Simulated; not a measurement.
Structures of equal composition on the (111)A surface of 3C silicon carbide (Si plane on top): (√3x√3)R30° B adatom at H3; (√3x√3)R30° B adatom at T4. The slabs share one bottom face, and each structure is named by its start. These are constructed structures in small cells; real faces may alloy, dewet or reconstruct in larger ones, and not all known structures of the face are among them. Slabs of about 10 Å, Fermi-Dirac smearing of 0.025 eV. Bottom of the slabs: H caps. Relaxed from the named starts with such symmetry as they have, on meshes of like density; energies extrapolated to zero smearing; spin only where a row says so; no spin-orbit coupling, no U. Brackets mark spin-polarised runs, whose order is one that fits the cell. Where a second, spin-polarised start was run, the lower counts.

These are HSE06, at the PBE geometry (plane waves to 420 eV, PAW) values and carry that method's errors.

Task: Put the candidates in order of energy per 1x1 cell, lowest first, for HSE06, at the PBE geometry.

Result: (√3x√3)R30° B adatom at T4 (0.000 eV), (√3x√3)R30° B adatom at H3 (0.669 eV)
